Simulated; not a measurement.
System: interstitial Li in orthorhombic CsSnBr3 (charge state +1). The step: several atoms move together, Li the farthest; the atom moves 2.95 Å along (0.35, 0.00, 0.06) of the unit cell; the moving atom starts with neighbours 2 Br at 2.41, Br at 2.42 Å and ends with 2 Br at 2.43, Br at 2.45 Å. A PBE band (plane-wave PAW, one k-point at (0.250, 0.250, 0.250), 80 host sites, 53 SCF runs with any check of the saddle's order, static, no finite-size correction) gives a forward barrier of 0.15 eV. The saddle point's order was not checked. The charge state is imposed; whether it is stable for some Fermi level was not computed. Sites that were not tried may lie lower. The start lies 0.061 eV above the lowest site run (PBE).

Single points at the band's start and saddle point can refine it. Rough cost of one point, in units of the band's mean SCF on the same machine:

| Level | Cost of one point |
|---|---|
| PBE, a 2×2×2 k-point mesh shifted by half a step | about 6 |
| r2SCAN at 500 eV, one k-point at (0.250, 0.250, 0.250) | about 3 |

### Question
Which of these move the barrier by more than 0.1 eV, and how far does each move it?

### Answer
Not one does. PBE, a 2×2×2 k-point mesh shifted by half a step: -0.01 eV; r2SCAN at 500 eV, one k-point at (0.250, 0.250, 0.250): -0.08 eV. Each functional is compared with PBE at the same k-points.

The program is a quantum-chemistry and plane-wave code.
